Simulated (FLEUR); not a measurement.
## A short convergence ladder for Y (P-3m1, 2 atoms in the cell)

```
Y
1.0
    1.81953    -3.15151     0.00000
    1.81953     3.15151     0.00000
    0.00000     0.00000     5.71281
Y
2
Direct
  0.33333   0.66667   0.25875
  0.66667   0.33333   0.75000
```

Base method: PBE, all-electron FLAPW (FLEUR), scalar-relativistic valence run with FLEUR.

Base settings: Kmax = 3.8 1/bohr; GmaxXC = 15.2 1/bohr; xcFunctional = pbe; jspins = 1; l_soc = F; mode = hist; fermiSmearingEnergy = 0.00367493 Htr; mesh (inpgen div1-3) = 4 4 2; inpgen gamma flag = true; Gmax = 15.2 1/bohr.

**The density cutoff**

Moved along: GmaxXC.

The mesh stays at the base's, so the ladder's end is converged at best in this setting alone.

Only quantities that move along the ladder and can be compared are tabulated.

| Gmax | free energy less the last step's (meV/atom) |
|---|---|
| 7.6 1/bohr | 1.11 |
| 8.5 1/bohr | 0.32 |
| 9.3 1/bohr | 0.34 |
| 10.7 1/bohr | 0.09 |
| 12 1/bohr | 0.04 |
| 13.2 1/bohr | 0.01 |
| 15.2 1/bohr | 0.00 |

Coarsest Gmax that holds the free energy within 1 meV/atom of the last step, with all finer ones: 8.5 1/bohr; the step before is off by 1.1 meV/atom.

On the base run: the starting cell has typed, rounded lattice constants, without a prior relaxation at this level. Its lattice was rescaled by up to half a per cent. One atom was moved a little off its site on purpose. Values depend on the basis (sphere radii, cutoffs, local orbitals), which need not be converged.
